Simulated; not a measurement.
# PBE against PBEsol: ZnGeP2, biaxial strain +1.85 %, plane normal [001], relaxed out of plane

Start from ZnGeP2 in the chalcopyrite structure (space group I-42d, No. 122; a = 5.500 Å, c = 10.844 Å). Axes: x, y, z lie along a, b, c of the conventional cell.

(Cell as relaxed with PBE.)

Levels (PAW): PBE (420 eV, no spin-orbit coupling); PBEsol (420 eV, without spin-orbit coupling).

Each level relaxes its own structure.

```json
[
 {"base": "volume per atom", "PBE": "20.50 Å³", "PBEsol": "19.69 Å³"},
 {"base": "lattice parameter a", "PBE": "5.500 Å", "PBEsol": "5.424 Å"}
]
```

It is then changed as follows: tensile biaxial strain of 1.85 % in the plane normal to [001], as in epitaxy on a mismatched substrate; the out-of-plane cell vector and the atoms relax.

```json
[
 {"quantity": "mean in-plane stress (compression positive)", "PBE": "-2.2 GPa", "PBEsol": "-2.3 GPa"},
 {"quantity": "ratio −ε⊥/ε∥", "PBE": "0.88", "PBEsol": "0.94"}
]
```

PBE's in-plane stress lies 0.15 GPa above PBEsol's; PBE's ratio −ε⊥/ε∥ lies 0.06 below PBEsol's. Neither level is exact; PBEsol is the comparison here, not a measurement.

No phonon test of stability was made.
